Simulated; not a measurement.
A geometry from early in the relaxation of W on the 1x1 (111) surface of fcc Ag, one in a 2x2 cell, started at the site 'hollow Ag-Ag-Ag over Ag at depth 2.4 Å'.

```yaml
crystal:
  lattice:
    - [5.86677, 0.00000, 0.00000]
    - [-2.93338, 5.08077, 0.00000]
    - [0.00000, 0.00000, 26.50000]
  atoms:
    - { symbol: Ag, position: [0.16667, 0.33333, 0.36572] }
    - { symbol: Ag, position: [0.16667, 0.83333, 0.36572] }
    - { symbol: Ag, position: [0.66667, 0.33333, 0.36572] }
    - { symbol: Ag, position: [0.66667, 0.83333, 0.36572] }
    - { symbol: Ag, position: [0.33333, 0.16667, 0.45551] }
    - { symbol: Ag, position: [0.33333, 0.66667, 0.45551] }
    - { symbol: Ag, position: [0.83333, 0.16667, 0.45551] }
    - { symbol: Ag, position: [0.83333, 0.66667, 0.45551] }
    - { symbol: Ag, position: [0.00000, 0.00000, 0.54430] }
    - { symbol: Ag, position: [0.00010, 0.50005, 0.54532] }
    - { symbol: Ag, position: [0.49995, 0.99989, 0.54532] }
    - { symbol: Ag, position: [0.49995, 0.50005, 0.54532] }
    - { symbol: Ag, position: [0.16736, 0.33473, 0.63511] }
    - { symbol: Ag, position: [0.16736, 0.83264, 0.63511] }
    - { symbol: Ag, position: [0.66667, 0.33333, 0.63634] }
    - { symbol: Ag, position: [0.66527, 0.83264, 0.63511] }
    - { symbol: W, position: [0.00000, 0.00000, 0.72730] }
```

Set-up: 17 atoms, 7.1 Å thick at the start under the adsorbate (thin: gaps and levels are the slab's own); mesh 6x6x1; 0.1 eV smearing; dipole correction on; one frame; symmetry of the start imposed; spin-polarised, no spin-orbit, no U, no dispersion correction.

### Question
Which of the free atoms feel forces over three tenths of the largest in PBE run with an electronic-structure code, and what are they? Held atoms (counted from 1): 1, 2, 3, 4, 5, 6, 7, 8.

### Answer


```csv
atom,Fx (eV/Å),Fy,Fz
W17,0.00,0.00,-1.14
```
